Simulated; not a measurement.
A periodic model of amorphous Si41O82 on silicon (001): Atoms 1 to 81 are the crystal's; the lateral cell is the crystal's, and c was relaxed.

```yaml
crystal:
  lattice:
    - [11.60360, 0.00000, 0.00000]
    - [0.00000, 11.60360, 0.00000]
    - [0.00000, 0.00000, 26.36661]
  atoms:
    - { symbol: Si, position: [0.14163, 0.95398, 0.01763] }
    - { symbol: Si, position: [0.19230, 0.31763, 0.00737] }
    - { symbol: Si, position: [0.16500, 0.68069, 0.01217] }
    - { symbol: Si, position: [0.48352, 0.96415, 0.00496] }
    - { symbol: Si, position: [0.51059, 0.36091, 0.00655] }
    - { symbol: Si, position: [0.51370, 0.63787, 0.01421] }
    - { symbol: Si, position: [0.80648, 0.02311, 0.01955] }
    - { symbol: Si, position: [0.79419, 0.29261, 0.99974] }
    - { symbol: Si, position: [0.83899, 0.67019, 0.01348] }
    - { symbol: Si, position: [0.97797, 0.98930, 0.06619] }
    - { symbol: Si, position: [0.02127, 0.32058, 0.05769] }
    - { symbol: Si, position: [0.00164, 0.65544, 0.06476] }
    - { symbol: Si, position: [0.32007, 0.99020, 0.05880] }
    - { symbol: Si, position: [0.34894, 0.33127, 0.06061] }
    - { symbol: Si, position: [0.33825, 0.65733, 0.05973] }
    - { symbol: Si, position: [0.63814, 0.99926, 0.06509] }
    - { symbol: Si, position: [0.66215, 0.32690, 0.06359] }
    - { symbol: Si, position: [0.67283, 0.66316, 0.06639] }
    - { symbol: Si, position: [0.99714, 0.15932, 0.11313] }
    - { symbol: Si, position: [0.00380, 0.48373, 0.11209] }
    - { symbol: Si, position: [0.98773, 0.82312, 0.11652] }
    - { symbol: Si, position: [0.33253, 0.15943, 0.11042] }
    - { symbol: Si, position: [0.33872, 0.49405, 0.11350] }
    - { symbol: Si, position: [0.32739, 0.82564, 0.11246] }
    - { symbol: Si, position: [0.65141, 0.16248, 0.11625] }
    - { symbol: Si, position: [0.67537, 0.49278, 0.11451] }
    - { symbol: Si, position: [0.65794, 0.83267, 0.11511] }
    - { symbol: Si, position: [0.16597, 0.16083, 0.16324] }
    - { symbol: Si, position: [0.16810, 0.49110, 0.16293] }
    - { symbol: Si, position: [0.15912, 0.82876, 0.16425] }
    - { symbol: Si, position: [0.48986, 0.16195, 0.16808] }
    - { symbol: Si, position: [0.50611, 0.49314, 0.16478] }
    - { symbol: Si, position: [0.49256, 0.82894, 0.16571] }
    - { symbol: Si, position: [0.82585, 0.15828, 0.16351] }
    - { symbol: Si, position: [0.83759, 0.48735, 0.16565] }
    - { symbol: Si, position: [0.82293, 0.82937, 0.16741] }
    - { symbol: Si, position: [0.16051, 0.99564, 0.21667] }
    - { symbol: Si, position: [0.16412, 0.32655, 0.21500] }
    - { symbol: Si, position: [0.15697, 0.65776, 0.21257] }
    - { symbol: Si, position: [0.49277, 0.99406, 0.21873] }
    - { symbol: Si, position: [0.49610, 0.32847, 0.21835] }
    - { symbol: Si, position: [0.50101, 0.65990, 0.21476] }
    - { symbol: Si, position: [0.82913, 0.99693, 0.21906] }
    - { symbol: Si, position: [0.82651, 0.32040, 0.21635] }
    - { symbol: Si, position: [0.82801, 0.65903, 0.21427] }
    - { symbol: Si, position: [0.99615, 0.99576, 0.27156] }
    - { symbol: Si, position: [0.99459, 0.32114, 0.26468] }
    - { symbol: Si, position: [0.99157, 0.66084, 0.26547] }
    - { symbol: Si, position: [0.32479, 0.98851, 0.26893] }
    - { symbol: Si, position: [0.32837, 0.32679, 0.26771] }
    - { symbol: Si, position: [0.32753, 0.65445, 0.25890] }
    - { symbol: Si, position: [0.66041, 0.99118, 0.27065] }
    - { symbol: Si, position: [0.66259, 0.31840, 0.27091] }
    - { symbol: Si, position: [0.66657, 0.66005, 0.26764] }
    - { symbol: Si, position: [0.99129, 0.16842, 0.32268] }
    - { symbol: Si, position: [0.99030, 0.48947, 0.31291] }
    - { symbol: Si, position: [0.99845, 0.82331, 0.32014] }
    - { symbol: Si, position: [0.31903, 0.16017, 0.31861] }
    - { symbol: Si, position: [0.32986, 0.49963, 0.31340] }
    - { symbol: Si, position: [0.31470, 0.81182, 0.31268] }
    - { symbol: Si, position: [0.65642, 0.15166, 0.32684] }
    - { symbol: Si, position: [0.67725, 0.49141, 0.31702] }
    - { symbol: Si, position: [0.66218, 0.82410, 0.32297] }
    - { symbol: Si, position: [0.15990, 0.19134, 0.37291] }
    - { symbol: Si, position: [0.15690, 0.51918, 0.35837] }
    - { symbol: Si, position: [0.16513, 0.84653, 0.37000] }
    - { symbol: Si, position: [0.47456, 0.16579, 0.37499] }
    - { symbol: Si, position: [0.50376, 0.52020, 0.36051] }
    - { symbol: Si, position: [0.47701, 0.81577, 0.36423] }
    - { symbol: Si, position: [0.82759, 0.15642, 0.37877] }
    - { symbol: Si, position: [0.83962, 0.48424, 0.37364] }
    - { symbol: Si, position: [0.83295, 0.82045, 0.37468] }
    - { symbol: Si, position: [0.12776, 0.07409, 0.44353] }
    - { symbol: Si, position: [0.18913, 0.37368, 0.41528] }
    - { symbol: Si, position: [0.13717, 0.67305, 0.41562] }
    - { symbol: Si, position: [0.39668, 0.03186, 0.43513] }
    - { symbol: Si, position: [0.52727, 0.34914, 0.39885] }
    - { symbol: Si, position: [0.51445, 0.67071, 0.42177] }
    - { symbol: Si, position: [0.87650, 0.98578, 0.42406] }
    - { symbol: Si, position: [0.79229, 0.32397, 0.42966] }
    - { symbol: Si, position: [0.86833, 0.64971, 0.42302] }
    - { symbol: Si, position: [0.23919, 0.45142, 0.73570] }
    - { symbol: Si, position: [0.34669, 0.20355, 0.56852] }
    - { symbol: Si, position: [0.70595, 0.28224, 0.53131] }
    - { symbol: Si, position: [0.56038, 0.79966, 0.96020] }
    - { symbol: Si, position: [0.08560, 0.83255, 0.75781] }
    - { symbol: Si, position: [0.83138, 0.79527, 0.70913] }
    - { symbol: Si, position: [0.60062, 0.50462, 0.58247] }
    - { symbol: Si, position: [0.76911, 0.93992, 0.53366] }
    - { symbol: Si, position: [0.46092, 0.93333, 0.77517] }
    - { symbol: Si, position: [0.71671, 0.97632, 0.78348] }
    - { symbol: Si, position: [0.91723, 0.45711, 0.86614] }
    - { symbol: Si, position: [0.12995, 0.27286, 0.51375] }
    - { symbol: Si, position: [0.77807, 0.44173, 0.76879] }
    - { symbol: Si, position: [0.70100, 0.68889, 0.50541] }
    - { symbol: Si, position: [0.46508, 0.30350, 0.70808] }
    - { symbol: Si, position: [0.29134, 0.04420, 0.62021] }
    - { symbol: Si, position: [0.16188, 0.51254, 0.91939] }
    - { symbol: Si, position: [0.64760, 0.70476, 0.88624] }
    - { symbol: Si, position: [0.36291, 0.53884, 0.83552] }
    - { symbol: Si, position: [0.15929, 0.82617, 0.64476] }
    - { symbol: Si, position: [0.50387, 0.68087, 0.82166] }
    - { symbol: Si, position: [0.77649, 0.49326, 0.92720] }
    - { symbol: Si, position: [0.44693, 0.05692, 0.67840] }
    - { symbol: Si, position: [0.77265, 0.23116, 0.74648] }
    - { symbol: Si, position: [0.56100, 0.08660, 0.52280] }
    - { symbol: Si, position: [0.39339, 0.46365, 0.58807] }
    - { symbol: Si, position: [0.14091, 0.22145, 0.77745] }
    - { symbol: Si, position: [0.16525, 0.11999, 0.93445] }
    - { symbol: Si, position: [0.33352, 0.11056, 0.84424] }
    - { symbol: Si, position: [0.31933, 0.53987, 0.47662] }
    - { symbol: Si, position: [0.19449, 0.54655, 0.65393] }
    - { symbol: Si, position: [0.06679, 0.15309, 0.67028] }
    - { symbol: Si, position: [0.79760, 0.52976, 0.67282] }
    - { symbol: Si, position: [0.57669, 0.45229, 0.79418] }
    - { symbol: Si, position: [0.04096, 0.39903, 0.61931] }
    - { symbol: Si, position: [0.92663, 0.94903, 0.62708] }
    - { symbol: Si, position: [0.75839, 0.02179, 0.89426] }
    - { symbol: Si, position: [0.64396, 0.20597, 0.64283] }
    - { symbol: Si, position: [0.75334, 0.88221, 0.96179] }
    - { symbol: Si, position: [0.52548, 0.16088, 0.92180] }
    - { symbol: Si, position: [0.96748, 0.19542, 0.86816] }
    - { symbol: O, position: [0.54663, 0.30572, 0.65620] }
    - { symbol: O, position: [0.64197, 0.18402, 0.49601] }
    - { symbol: O, position: [0.74503, 0.94591, 0.84159] }
    - { symbol: O, position: [0.68265, 0.51042, 0.63408] }
    - { symbol: O, position: [0.08002, 0.14817, 0.49412] }
    - { symbol: O, position: [0.26125, 0.02416, 0.45519] }
    - { symbol: O, position: [0.78112, 0.10059, 0.76828] }
    - { symbol: O, position: [0.43818, 0.92667, 0.39969] }
    - { symbol: O, position: [0.14530, 0.35651, 0.75825] }
    - { symbol: O, position: [0.96029, 0.78710, 0.73398] }
    - { symbol: O, position: [0.27804, 0.51962, 0.88436] }
    - { symbol: O, position: [0.83106, 0.55655, 0.97678] }
    - { symbol: O, position: [0.31686, 0.42277, 0.43976] }
    - { symbol: O, position: [0.62122, 0.72400, 0.45607] }
    - { symbol: O, position: [0.28195, 0.52983, 0.78339] }
    - { symbol: O, position: [0.62844, 0.62059, 0.54871] }
    - { symbol: O, position: [0.81593, 0.31482, 0.49332] }
    - { symbol: O, position: [0.74894, 0.36156, 0.94845] }
    - { symbol: O, position: [0.95801, 0.06683, 0.65912] }
    - { symbol: O, position: [0.22939, 0.19523, 0.97848] }
    - { symbol: O, position: [0.55460, 0.34662, 0.75208] }
    - { symbol: O, position: [0.80300, 0.98695, 0.47762] }
    - { symbol: O, position: [0.90081, 0.31691, 0.86517] }
    - { symbol: O, position: [0.16226, 0.85980, 0.70543] }
    - { symbol: O, position: [0.57811, 0.08126, 0.65297] }
    - { symbol: O, position: [0.51992, 0.28328, 0.95335] }
    - { symbol: O, position: [0.86886, 0.98178, 0.57291] }
    - { symbol: O, position: [0.26906, 0.24326, 0.51950] }
    - { symbol: O, position: [0.17558, 0.40853, 0.96004] }
    - { symbol: O, position: [0.66391, 0.56083, 0.90373] }
    - { symbol: O, position: [0.16991, 0.10965, 0.63406] }
    - { symbol: O, position: [0.87876, 0.09300, 0.88177] }
    - { symbol: O, position: [0.58080, 0.00560, 0.78053] }
    - { symbol: O, position: [0.74806, 0.86491, 0.74881] }
    - { symbol: O, position: [0.80195, 0.15259, 0.98997] }
    - { symbol: O, position: [0.63515, 0.39953, 0.54312] }
    - { symbol: O, position: [0.10899, 0.36596, 0.46779] }
    - { symbol: O, position: [0.32752, 0.49734, 0.53486] }
    - { symbol: O, position: [0.71588, 0.22342, 0.58939] }
    - { symbol: O, position: [0.85410, 0.78081, 0.97419] }
    - { symbol: O, position: [0.74426, 0.22255, 0.68667] }
    - { symbol: O, position: [0.06598, 0.20308, 0.91141] }
    - { symbol: O, position: [0.11607, 0.14094, 0.72775] }
    - { symbol: O, position: [0.64368, 0.99309, 0.55047] }
    - { symbol: O, position: [0.80707, 0.61857, 0.47890] }
    - { symbol: O, position: [0.78687, 0.66662, 0.69373] }
    - { symbol: O, position: [0.48198, 0.16763, 0.55928] }
    - { symbol: O, position: [0.00460, 0.66703, 0.43813] }
    - { symbol: O, position: [0.26175, 0.90239, 0.61573] }
    - { symbol: O, position: [0.47309, 0.06439, 0.96000] }
    - { symbol: O, position: [0.21225, 0.62706, 0.46601] }
    - { symbol: O, position: [0.15004, 0.62838, 0.95398] }
    - { symbol: O, position: [0.35807, 0.32703, 0.59990] }
    - { symbol: O, position: [0.50945, 0.50077, 0.99156] }
    - { symbol: O, position: [0.46878, 0.79924, 0.79075] }
    - { symbol: O, position: [0.92520, 0.33622, 0.01171] }
    - { symbol: O, position: [0.35047, 0.38219, 0.71058] }
    - { symbol: O, position: [0.42578, 0.16984, 0.71595] }
    - { symbol: O, position: [0.03210, 0.18453, 0.81307] }
    - { symbol: O, position: [0.24790, 0.07140, 0.88978] }
    - { symbol: O, position: [0.65300, 0.11843, 0.90136] }
    - { symbol: O, position: [0.04980, 0.49556, 0.88149] }
    - { symbol: O, position: [0.64996, 0.35349, 0.42881] }
    - { symbol: O, position: [0.03306, 0.28828, 0.65988] }
    - { symbol: O, position: [0.36633, 0.99653, 0.81110] }
    - { symbol: O, position: [0.43395, 0.61585, 0.46651] }
    - { symbol: O, position: [0.88338, 0.49092, 0.80582] }
    - { symbol: O, position: [0.46597, 0.43547, 0.83415] }
    - { symbol: O, position: [0.26307, 0.19794, 0.80629] }
    - { symbol: O, position: [0.32728, 0.54016, 0.63111] }
    - { symbol: O, position: [0.07490, 0.32937, 0.56518] }
    - { symbol: O, position: [0.44526, 0.17187, 0.87030] }
    - { symbol: O, position: [0.16492, 0.81948, 0.00224] }
    - { symbol: O, position: [0.03976, 0.86858, 0.61790] }
    - { symbol: O, position: [0.10936, 0.00913, 0.96170] }
    - { symbol: O, position: [0.83145, 0.87523, 0.65831] }
    - { symbol: O, position: [0.56206, 0.58964, 0.77707] }
    - { symbol: O, position: [0.75554, 0.80117, 0.53330] }
    - { symbol: O, position: [0.47447, 0.01748, 0.48625] }
    - { symbol: O, position: [0.01814, 0.98273, 0.43727] }
    - { symbol: O, position: [0.16160, 0.68405, 0.64282] }
    - { symbol: O, position: [0.43462, 0.94180, 0.71406] }
```

Computed with PBE, scalar-relativistic without spin-orbit coupling (plane waves to 420 eV, PAW).

The film was packed at random, melted and quenched by ab initio MD while the crystal's atoms were held, annealed with the faces free, and all was then relaxed with DFT. The hot cell started wider than the set density and was brought back towards it in steps. It is a model cell: composition and starting density were chosen by hand. No dispersion term was used.

Bonds are counted up to Si-Si 2.60 Å, Si-O 1.90 Å, O-O 1.58 Å. Two cations that share two anions don't count as bonded, nor two that share one unless they lie closer than Si-Si 2.38 Å.

Question: Which bonds join crystal and film, and how many per nm² of interface (two interfaces a cell)?

Answer: Si-O: 37 (13.7 per nm²), Si-Si: 3 (1.1 per nm²).

Question: Give the coordination and bond lengths of the film's atoms.

Answer: 
The mean coordination of Si by anions is 3.10 (1 with 0, 3 with 1, 7 with 2, 10 with 3, 20 with 4); 27 close contacts or bonds to cations besides and the mean coordination of O is 2.00 (82 with 2). The mean Si-O bond is 1.645 Å (spread 0.024 Å) and the mean Si-Si bond comes out as 2.415 Å (spread 0.052 Å). The bond angle at Si comes out as mean 109.4°, spread 9.1° and the bond angle at O is mean 142.5°, spread 12.9°.

Question: How many Si atoms have 0, 1, 2, 3 and 4 or more oxygen neighbours?

Answer: 0: 62, 1: 9, 2: 18, 3: 13, 4: 20.
